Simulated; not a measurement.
**TiSe2 (1×1) on HfS2 (1×1), started at antiparallel, no shift (HfS2 octahedral (1T); TiSe2 octahedral (1T); facing Se atop S, which symmetry holds and which is mostly a maximum against sliding; layers strained to one cell)**

These are PBE+D3(BJ) (plane waves to 420 eV, PAW) values and carry that method's errors. No spin–orbit coupling; the runs are not spin-polarised. Its k-point mesh 15×15×1, Fermi–Dirac width 0.05 eV. A dipole correction is on.

- gap between facing atomic planes: 3.43 Å
- step of the vacuum level across the stack (top less bottom): -0.03 eV
- in-plane strain of TiSe2 against the same sheet relaxed alone: +3.9 %
- interaction energy of the frozen layers: -18.0 meV/Å²
- interaction energy without the D3 term at this geometry: +2.9 meV/Å²
- work functions of the lower and upper faces: 5.49 and 5.45 eV
- electron and hole barriers of HfS2, by shifting the isolated sheet's edges rigidly with the potential inside it: 0.35 and 0.86 eV
- work function of TiSe2 alone, frozen as in the stack, at the face that would meet HfS2: 5.39 eV
- electron barrier by the Schottky–Mott rule, from the layers frozen as in the stack: 0.27 eV

```
CELL_PARAMETERS angstrom
      3.61773     0.00000     0.00000
     -1.80887     3.13305     0.00000
      0.00000     0.00000    27.10000
ATOMIC_POSITIONS crystal
  S  0.66667 0.33333 0.32672
  Hf 0.00000 0.00000 0.38043
  S  0.33333 0.66667 0.43401
  Se 0.33333 0.66667 0.56058
  Ti 0.00000 0.00000 0.61571
  Se 0.66667 0.33333 0.67149
```
